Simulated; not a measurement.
Defect: interstitial O in TiO2 (Pbcn), charge state -2. Computed with PBE, PAW (plane waves to 420 eV).

Cell of 96 host sites held at the relaxed PBE lattice; the Γ point alone; Fermi-Dirac width 0.01 eV, spin-restricted; finite-size errors left in. Energies are static. The charge state is imposed; whether it is stable for some Fermi level was not computed. Sites that were not tried may lie lower.

Barriers: single points on a 2×2×2 k-point mesh shifted by half a step at the bands' geometries (they differ from the bands' own by up to 0.05 eV, and are uncertain by about as much).

The step: several atoms move together, O the farthest; the atom moves 0.89 Å along (-0.03, 0.00, -0.18) of the unit cell; the moving atom starts with neighbours O at 2.11, 2 O at 2.23, O at 2.51, O at 2.55, O at 2.57; Ti at 2.01, Ti at 2.08, Ti at 2.10, Ti at 2.14 Å and ends with O at 2.11, 2 O at 2.23, O at 2.51, O at 2.55, O at 2.57; Ti at 2.01, Ti at 2.08, Ti at 2.10, Ti at 2.14 Å.

Task: What is the computed migration barrier of this step (PBE, PAW)?

Result: 0.25 eV, the same both ways. At the saddle the moving atom has neighbours 2 O at 2.19, 2 O at 2.39; Ti at 2.02, 2 Ti at 2.11, 2 Ti at 2.43 Å. The saddle point's order was not checked, and it lies on a symmetry element of the cell, where a band can be held.
